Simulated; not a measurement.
The reference is NbP (space group I4_1md, No. 109; a = 3.347 Å, c = 11.427 Å).

The values are results of PBE (PAW; 420 eV plane waves; scalar-relativistic without spin-orbit coupling), not measurements.

One change was made to it. Results:

The shortest interatomic distance drops by 0.303 Å, from 2.542 Å to 2.239 Å; the band gap remains zero; the c/a ratio rises by 0.218 to 3.632.

### Question
Which of these changes matches the shifts?
A) P → C
B) P → Ru
C) P → Pd

### Answer
A, P → C. For comparison, the shortest interatomic distance in the other runs: P → Pd gives 2.834 Å; P → Ru gives 2.631 Å.

A substituted structure can be a hypothetical phase: it was relaxed in the symmetry of its start and not tested for stability. Run without spin polarisation: NbC, NbPd and NbRu. NbP itself is known in this structure type and is a semimetal. NbPd and NbRu changed shape or symmetry markedly on relaxing and may have left the parent's structure type.
